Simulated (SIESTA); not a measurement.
A self-consistent single point of a (001) slab of Mg (cut from a parent of space group no. 166; 9 atoms in the cell) with SIESTA.

Method of the run: GGA PBEsol, numerical atomic orbitals DZP, PseudoDojo PBEsol standard norm-conserving potentials (rewritten from UPF to PSML) (SIESTA).

The change in words: vacuum of 7 angstrom (first run: 14 Å). Reference geometry:
```xyz
9
Lattice="3.1758 0.0000 0.0000 -1.5879 2.7504 0.0000 0.0000 0.0000 34.4847" Properties=species:S:1:pos:R:3 pbc="T T T"
Mg     0.0000     0.0000    24.9191
Mg     0.0000     1.8336    22.3535
Mg     0.0000     0.0000    19.8079
Mg     1.5879     0.9168     9.5656
Mg     0.0000     0.0000     7.0000
Mg     1.5879     0.9168    27.4847
Mg     0.0000     1.8336    17.2423
Mg     1.5879     0.9168    14.6767
Mg     0.0000     1.8336    12.1311
```

Reference input (self-consistent single point, DFT, GGA PBEsol, numerical atomic orbitals DZP, PseudoDojo PBEsol standard norm-conserving potentials (rewritten from UPF to PSML)): XC.functional = GGA; XC.authors = PBEsol; potentials = PseudoDojo PBEsol standard; PAO.BasisSize = DZP; PAO.EnergyShift = 0.01 Ry; MeshCutoff = 300 Ry; kgrid.MonkhorstPack = 11 11 1; OccupationFunction = MP; OccupationMPOrder = 0; ElectronicTemperature = 100 meV; MaxSCFIterations = 150; SCF.Mixer.Method = Pulay. This run's input differs from it in these lines:

```diff
@@ -13,3 +13,3 @@
     -1.587917000    2.750353000    0.000000000
-     0.000000000    0.000000000   34.484700000
+     0.000000000    0.000000000   27.484670000
 %endblock LatticeVectors
@@ -17,11 +17,11 @@
 %block AtomicCoordinatesAndAtomicSpecies
-     0.000000000    0.000000000   24.919092521  1
-    -0.000001588    1.833569583   22.353499810  1
-     0.000000000    0.000000000   19.807908226  1
-     1.587918588    0.916783417    9.565607479  1
-     0.000000000    0.000000000    7.000014768  1
-     1.587918588    0.916783417   27.484685232  1
-    -0.000001588    1.833569583   17.242315515  1
-     1.587918588    0.916783417   14.676722805  1
-    -0.000001588    1.833569583   12.131096735  1
+     0.000000000    0.000000000   21.419078178  1
+    -0.000001588    1.833569583   18.853494172  1
+     0.000000000    0.000000000   16.307891521  1
+     1.587918588    0.916783417    6.065591822  1
+     0.000000000    0.000000000    3.500007816  1
+     1.587918588    0.916783417   23.984662184  1
+    -0.000001588    1.833569583   13.742307515  1
+     1.587918588    0.916783417   11.176696025  1
+    -0.000001588    1.833569583    8.631093374  1
 %endblock AtomicCoordinatesAndAtomicSpecies
```

Log, with long lists cut:

```
        iscf     Eharris(eV)        E_KS(eV)     FreeEng(eV)     dDmax    Ef(eV) dHmax(eV)
   scf:    1   -14498.535817   -14514.959569   -14514.970009  0.733670 -2.931071  5.022724
   scf:    2   -14512.966501   -14514.517673   -14514.528689  0.065982 -2.932993  8.951580
   scf:    3   -14515.281833   -14515.132874   -14515.143321  0.055296 -2.941306  3.367268
   scf:    4   -14515.218138   -14515.176989   -14515.187296  0.019755 -2.957983  3.210333
   scf:    5   -14515.363746   -14515.287144   -14515.297179  0.060301 -3.050101  0.610779
   [... 11 lines left out ...]
   scf:   17   -14515.299284   -14515.299283   -14515.309132  0.000056 -3.063946  0.000391
   scf:   18   -14515.299285   -14515.299284   -14515.309132  0.000049 -3.063945  0.000507
   scf:   19   -14515.299284   -14515.299284   -14515.309132  0.000014 -3.063948  0.000151
   scf:   20   -14515.299284   -14515.299284   -14515.309132  0.000010 -3.063948  0.000136
SCF Convergence by DM+H criterion
max |DM_out - DM_in|         :     0.0000097899
max |H_out - H_in|      (eV) :     0.0001358685
SCF cycle converged after 20 iterations

Using DM_out to compute the final energy and forces

siesta: E_KS(eV) =           -14515.2993

siesta: E_KS - E_eggbox =    -14515.2993

siesta: Atomic forces (eV/Ang):
     1    0.000000   -0.000000   -0.033728
     2    0.000022   -0.000013    0.043158
     3   -0.000019    0.000011   -0.029677
     4   -0.000006    0.000004    0.033545
     5    0.000010   -0.000006   -0.105177
     6   -0.000014    0.000008    0.105162
     7    0.000025   -0.000014    0.000320
     8    0.000008   -0.000005    0.029985
     9   -0.000013    0.000007   -0.043257
   Tot    0.000015   -0.000009    0.000333
   Max    0.105177
   Res    0.033277    sqrt( Sum f_i^2 / 3N )
   [... lines left out ...]
siesta: FreeEng =    -14515.309132
siesta: Cell volume =        240.069373 Ang**3
siesta:          11.16278859          6.87709601  kBar
   [... lines left out ...]

mulliken: Qtot =       90.000

Mulliken Atomic Populations:
Atom #   charge [q] valence [e]  Species
     1     0.007927    9.992073  Mg
     2    -0.015362   10.015362  Mg
     3    -0.006560   10.006560  Mg
     4     0.007928    9.992072  Mg
     5     0.012259    9.987741  Mg
     6     0.012258    9.987742  Mg
     7     0.003474    9.996526  Mg
     8    -0.006559   10.006559  Mg
     9    -0.015365   10.015365  Mg
 Total    -0.000000
```

The run converged in 20 iterations. Against the reference run the free energy stays essentially unchanged (within 1 meV/atom) and the largest force goes from 0.177 to 0.105 eV/Å. This force change should not be read as an effect of the vacuum: forces on inner layers shift too, while the Mulliken charges hardly move. That points to the egg-box error of the real-space mesh, on which the atoms sit differently in the two cells.

The starting cell comes from a database of computed structures (which also holds hypothetical and non-ambient phases and stackings), without a prior relaxation at this level. The slab is cut from that crystal, a nine-layer close-packed stacking and not the hcp ground state of Mg, and its faces are unrelaxed. Its lattice was rescaled by up to half a per cent. Values carry the incompleteness of an atom-centred basis.
